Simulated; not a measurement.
**B on the Si site + 1 H (4H silicon carbide host)**

Method: PBE, PAW (plane waves to 420 eV). Details: 96-site cell; 2×2×2 shifted k-points; start: the Si(k) site; H antibonding at the dopant; energies good to tenths of an eV; flagged in the runs: a host whose relaxation on this sampling wasn't shown to rest.

Neighbours after relaxation, in Å: of the B atom: H 1.57, C 1.64, C 1.65, C 1.65; of the H atom: C 1.09, B 1.57.

Formation energies E_f are those of the neutral cell. Chemical conditions: C-rich (Δμ(Si) = -0.41 eV, Δμ(B) = -0.13 eV, Δμ(H) = -0.32 eV, bounded by B4C (Cm), CH4 molecule; only phases computed here count, gases as isolated molecules at 0 K); Si-rich (Δμ(Si) = 0.00 eV, Δμ(B) = -0.023 eV, Δμ(H) = -0.22 eV, bounded by B4C (Cm), CH4 molecule; only phases computed here count, gases as isolated molecules at 0 K). Reference phases: B: alpha boron, H: H2 molecule in a box, Si: silicon.

```json
[
 {"charge": "0", "moment (μB)": "not spin-polarised", "largest move off a lattice site (Å)": "0.52", "E_f, C-rich (eV)": "1.60", "E_f, Si-rich (eV)": "1.81"}
]
```

No other site or start that was run ended lower by more than 0.1 eV.

Flagged in the runs: a host whose relaxation on this sampling wasn't shown to rest.
